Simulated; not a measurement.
All values below come from PBE (plane waves to 420 eV, PAW).

Electrostatic potential energy of an electron, averaged over planes parallel to the surface, in eV from the Fermi level, for the (111) surface of silicon, B on one of 4 atoms under the surface, Cl on every dangling bond (bottom of the slab: built like the top, H on every dangling bond, free):

(z (Å), V (eV)): (3.61, 4.90); (3.89, 4.90); (4.17, 4.90); (4.44, 4.90); (4.72, 4.90); (5.00, 4.90); (5.28, 4.90); (5.56, 4.90); (5.83, 4.90); (6.11, 4.90); (6.39, 4.89); (6.67, 4.86); (6.94, 4.81); (7.22, 4.68); (7.50, 4.37); (7.78, 3.48); (8.06, 2.38); (8.33, 2.69); (8.61, 2.05); (8.89, -0.66); (9.17, -4.81); (9.44, -8.25); (9.72, -10.54); (10.00, -11.22); (10.28, -9.70); (10.56, -7.01); (10.83, -3.16); (11.11, 0.52); (11.39, 2.16); (11.67, 2.06); (11.94, 0.16); (12.22, -3.66); (12.50, -7.30); (12.78, -9.66); (13.06, -10.91); (13.33, -10.12); (13.61, -7.98); (13.89, -4.63); (14.17, -0.61); (14.44, 1.87); (14.72, 2.43); (15.00, 1.33); (15.28, -1.84); (15.56, -5.78); (15.83, -8.58); (16.11, -10.22); (16.39, -10.31); (16.67, -8.77); (16.94, -6.23); (17.22, -2.45); (17.50, 0.94); (17.78, 2.36); (18.06, 1.98); (18.33, -0.46); (18.61, -4.51); (18.89, -8.11); (19.17, -10.63); (19.44, -10.82); (19.72, -8.80); (20.00, -5.52); (20.28, -1.35); (20.56, 1.79); (20.83, 2.79); (21.11, 1.25); (21.39, -1.37); (21.67, -2.67); (21.94, -1.92); (22.22, 0.67); (22.50, 3.81); (22.78, 5.37); (23.06, 5.92); (23.33, 6.11); (23.61, 6.19); (23.89, 6.22); (24.17, 6.23); (24.44, 6.23); (24.72, 6.23); (25.00, 6.23); (25.28, 6.23); (25.56, 6.23); (25.83, 6.23); (26.11, 6.23)

Model: 40-atom slab, 13.9 Å thick at the start with caps and adatoms (thin: gaps and levels are the slab's own), 5x5x1 mesh, Fermi-Dirac 0.025 eV, dipole correction, 8 atoms held, the rest relaxed; symmetry of the start imposed; spin-polarised, no spin-orbit, no U. The slab shows no gap on its mesh. The starting moment vanished. It is one candidate, not shown to be the stable structure of the face.

Task: The surface cell has an area of 51.82 Å². What dipole along the normal does the step between the two vacuum levels imply?

Result: the top vacuum level lies 1.33 eV above the bottom one; p = −ε₀ A ΔV (ε₀ = 0.005526 e/(V·Å)) gives -0.38 e·Å a cell.
